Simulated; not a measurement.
A 64-atom cell of Si on the N site in zinc-blende AlN, charge −1, off equilibrium (a step of a relaxation). Calculation: PBE, PAW (plane waves to 420 eV). 2×2×2 shifted k-points, no spin polarisation. The relaxation began from host sites, with small random moves. Other starts of this defect can end lower.

```
64
Lattice="8.806 0.000 0.000 0.000 0.000 -8.806 0.000 8.806 0.000" Properties=species:S:1:pos:R:3 pbc="T T T"
Al     0.026     0.012     0.025
Al    -0.112     2.074    -2.340
Al     2.337     2.060     0.116
Al     2.222    -0.020    -2.184
Si     1.094     3.267    -1.067
N      1.114     1.028    -3.358
N      3.349     1.087    -1.090
N      3.347     3.290    -3.307
Al    -0.079     4.525     0.101
Al    -0.001     6.620    -2.172
Al     2.184     6.626    -0.015
Al     2.283     4.534    -2.299
N      1.110     7.700    -1.093
N      1.066     5.551    -3.335
N      3.367     5.526    -1.111
N      3.304     7.707    -3.303
Al    -0.005    -0.018    -4.421
Al    -0.029     2.183    -6.594
Al     2.195     2.171    -4.382
Al     2.207    -0.018    -6.587
N      1.101     3.304    -5.500
N      1.100     1.056    -7.630
N      3.311     1.094    -5.491
N      3.349     3.273    -7.668
Al    -0.016     4.394    -4.432
Al    -0.004     6.620    -6.590
Al     2.210     6.618    -4.413
Al     2.203     4.381    -6.635
N      1.098     7.704    -5.509
N      1.136     5.557    -7.643
N      3.309     5.507    -5.500
N      3.310     7.710    -7.707
Al     4.431    -0.015     0.010
Al     4.368     2.188    -2.200
Al     6.602     2.170     0.009
Al     6.595    -0.016    -2.208
N      5.517     3.295    -1.105
N      5.494     1.095    -3.297
N      7.693     1.042    -1.122
N      7.690     3.327    -3.341
Al     4.402     4.432     0.012
Al     4.422     6.610    -2.215
Al     6.588     6.613     0.008
Al     6.617     4.363    -2.206
N      5.503     7.710    -1.103
N      5.519     5.500    -3.306
N      7.661     5.529    -1.074
N      7.703     7.707    -3.304
Al     4.402     0.002    -4.402
Al     4.425     2.194    -6.586
Al     6.582     2.186    -4.412
Al     6.602    -0.005    -6.605
N      5.502     3.303    -5.508
N      5.518     1.094    -7.702
N      7.701     1.095    -5.508
N      7.700     3.296    -7.658
Al     4.409     4.412    -4.412
Al     4.396     6.609    -6.598
Al     6.606     6.607    -4.401
Al     6.591     4.408    -6.590
N      5.500     7.703    -5.502
N      5.497     5.505    -7.703
N      7.707     5.504    -5.501
N      7.701     7.708    -7.698
```

Problem. Which atoms (counted from 1) feel the largest forces, and how much energy is released by the end of this relaxation?

Solution. 
```csv
atom,Fx,Fy,Fz,size (eV/Å)
Al9,-1.45,1.15,1.66,2.49
Al3,0.68,-0.74,1.44,1.76
N7,0.52,-1.53,-0.07,1.62
N40,-0.89,-0.82,-0.88,1.49
Al12,0.96,0.42,-0.98,1.44
Al2,-0.67,-0.76,-0.80,1.29
```
Relaxation lowers the energy by 0.96 eV.
